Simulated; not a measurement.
Start of a relaxation of Ga(P,As) alloy cell Ga8AsP7 (zinc blende start), prepared with a machine-learned potential:

```yaml
crystal:
  lattice:
    - [-5.53513, 5.53571, 5.53590]
    - [5.53566, -5.53531, 5.53603]
    - [5.53579, 5.53597, -5.53550]
  atoms:
    - { symbol: Ga, position: [0.00058, 0.25132, 0.76288] }
    - { symbol: Ga, position: [0.00765, 0.50941, 0.49953] }
    - { symbol: Ga, position: [0.00003, 0.74988, 0.24780] }
    - { symbol: Ga, position: [0.25156, 0.00106, 0.74923] }
    - { symbol: Ga, position: [0.00003, 0.99909, 0.00099] }
    - { symbol: Ga, position: [0.25936, 0.24804, 0.50053] }
    - { symbol: Ga, position: [0.24944, 0.50020, 0.24951] }
    - { symbol: Ga, position: [0.49936, 0.74912, 0.74698] }
    - { symbol: Ga, position: [0.24951, 0.74946, 0.99901] }
    - { symbol: Ga, position: [0.50102, 0.00002, 0.50102] }
    - { symbol: Ga, position: [0.48892, 0.23877, 0.23911] }
    - { symbol: Ga, position: [0.74940, 0.50024, 0.76037] }
    - { symbol: Ga, position: [0.49809, 0.49898, 0.00020] }
    - { symbol: Ga, position: [0.75165, 0.76315, 0.50103] }
    - { symbol: Ga, position: [0.74127, 0.99116, 0.23957] }
    - { symbol: Ga, position: [0.74787, 0.24719, 0.00100] }
    - { symbol: P, position: [0.25191, 0.50300, 0.00326] }
    - { symbol: P, position: [0.25298, 0.75324, 0.75168] }
    - { symbol: P, position: [0.25082, 0.99698, 0.49880] }
    - { symbol: P, position: [0.49885, 0.24920, 0.99817] }
    - { symbol: P, position: [0.24872, 0.25013, 0.24966] }
    - { symbol: P, position: [0.49964, 0.50139, 0.75226] }
    - { symbol: P, position: [0.49838, 0.74995, 0.49813] }
    - { symbol: P, position: [0.74917, 0.99767, 0.99670] }
    - { symbol: P, position: [0.49835, 0.99718, 0.24939] }
    - { symbol: P, position: [0.74858, 0.24921, 0.75347] }
    - { symbol: As, position: [0.74718, 0.50163, 0.49972] }
    - { symbol: P, position: [0.00135, 0.75074, 0.00038] }
    - { symbol: P, position: [0.74895, 0.74864, 0.24723] }
    - { symbol: P, position: [0.00372, 0.00175, 0.75392] }
    - { symbol: As, position: [0.00135, 0.24960, 0.50208] }
    - { symbol: P, position: [0.99957, 0.50040, 0.24652] }
```

Method: PBE (plane waves to 420 eV, PAW). Scalar-relativistic, without spin–orbit coupling. Its k-point mesh 3×3×3, Fermi–Dirac width 0.01 eV.

Held fixed: nothing of the cell; free forces relaxed under 0.03 eV/Å.

Question: What does it relax into, and how much energy is released?

Answer: The energy falls by 0.050 eV, and the end has space group Fmm2.

```yaml
crystal:
  lattice:
    - [-5.53484, 5.53452, 5.53470]
    - [5.53460, -5.53480, 5.53475]
    - [5.53456, 5.53452, -5.53498]
  atoms:
    - { symbol: Ga, position: [0.00043, 0.25097, 0.75747] }
    - { symbol: Ga, position: [0.00680, 0.50689, 0.50003] }
    - { symbol: Ga, position: [0.00050, 0.75099, 0.25037] }
    - { symbol: Ga, position: [0.25012, 0.00063, 0.74960] }
    - { symbol: Ga, position: [0.99883, 0.99891, 0.00002] }
    - { symbol: Ga, position: [0.25699, 0.24937, 0.50002] }
    - { symbol: Ga, position: [0.25094, 0.50059, 0.25039] }
    - { symbol: Ga, position: [0.50053, 0.75017, 0.74958] }
    - { symbol: Ga, position: [0.24837, 0.74844, 0.99915] }
    - { symbol: Ga, position: [0.49956, 0.99965, 0.50000] }
    - { symbol: Ga, position: [0.49339, 0.24303, 0.24249] }
    - { symbol: Ga, position: [0.75090, 0.50053, 0.75748] }
    - { symbol: Ga, position: [0.49884, 0.49892, 0.00003] }
    - { symbol: Ga, position: [0.74931, 0.75708, 0.50002] }
    - { symbol: Ga, position: [0.74295, 0.99349, 0.24249] }
    - { symbol: Ga, position: [0.74923, 0.24930, 0.00086] }
    - { symbol: P, position: [0.25083, 0.50089, 0.00192] }
    - { symbol: P, position: [0.25289, 0.75297, 0.75203] }
    - { symbol: P, position: [0.25080, 0.99900, 0.49998] }
    - { symbol: P, position: [0.49890, 0.24900, 0.99808] }
    - { symbol: P, position: [0.24888, 0.24897, 0.24810] }
    - { symbol: P, position: [0.50081, 0.50087, 0.75194] }
    - { symbol: P, position: [0.49894, 0.75089, 0.50000] }
    - { symbol: P, position: [0.74891, 0.99897, 0.99807] }
    - { symbol: P, position: [0.49687, 0.99696, 0.24802] }
    - { symbol: P, position: [0.74884, 0.24894, 0.75199] }
    - { symbol: As, position: [0.74882, 0.50074, 0.49999] }
    - { symbol: P, position: [0.00082, 0.75091, 0.00192] }
    - { symbol: P, position: [0.74890, 0.74898, 0.24810] }
    - { symbol: P, position: [0.00082, 0.00090, 0.75194] }
    - { symbol: As, position: [0.00067, 0.24891, 0.50000] }
    - { symbol: P, position: [0.00087, 0.50094, 0.24802] }
```
